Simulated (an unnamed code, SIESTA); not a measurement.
Code comparison for SrZnIn3 (I4mm, 5 atoms in the cell)

Self-consistent single point.

```
SrZnIn3
1.0
   -2.33755     2.33755     6.12101
    2.33755    -2.33755     6.12101
    2.33755     2.33755    -6.12101
Sr Zn In
1 1 3
Direct
  0.00478   0.00478   0.00000
  0.61397   0.61397   0.00000
  0.74198   0.24198   0.50000
  0.24198   0.74198   0.50000
  0.39730   0.39730   0.00000
```

Shared settings, as the unnamed code writes them: kpoints.mp_grid.grid = 4 4 4; scf.occupations.method = fermi_dirac; scf.occupations.width = 0.1 eV. Potentials and cutoffs stand in the table.

```
code                                                                                                                       model  pressure (GPa)  largest force (eV/Å)       cutoff
------  ------------------------------------------------------------------------------------------------------------------------  --------------  --------------------  -----------
SIESTA  LDA PW92, numerical atomic orbitals DZP, PseudoDojo LDA standard norm-conserving potentials (rewritten from UPF to PSML)           -3.11                 0.245  grid 350 Ry
unnamed                                                                                      LDA (PW92), PAW files made with PBE           -4.22                 0.121      default
```

Size of the force on each atom (eV/Å): Sizes of forces hide their directions: on Sr the two codes' forces point opposite ways along z.

| code | Sr1 | Zn2 | In3 | In4 | In5 |
|---|---|---|---|---|---|
| SIESTA | 0.085 | 0.245 | 0.046 | 0.046 | 0.070 |
| unnamed code | 0.044 | 0.121 | 0.026 | 0.026 | 0.114 |

The spread over the programs that give each value: pressure within 1.11 GPa; largest force within 0.124 eV/Å.

SIESTA uses small atom-centred bases, whose incompleteness enters pressures, forces and empty levels differently from a plane-wave cutoff. The unnamed code's pressure is given at a fixed set of plane waves, as the other plane-wave codes print theirs.

On the base mesh (5 5 5) the same programs gave: the unnamed code pressure -4.16 GPa, largest force 0.071 eV/Å; SIESTA pressure -3.15 GPa, largest force 0.206 eV/Å. The forces on the 4 4 4 mesh are thus not converged with the k-points, and small differences between the codes' forces on single atoms mean little.

The starting cell comes from a database of computed structures (which also holds hypothetical and non-ambient phases and stackings), without a prior relaxation at this level. Its lattice was rescaled by a random factor within 2.5 % of one.

Keys are those of the unnamed code.
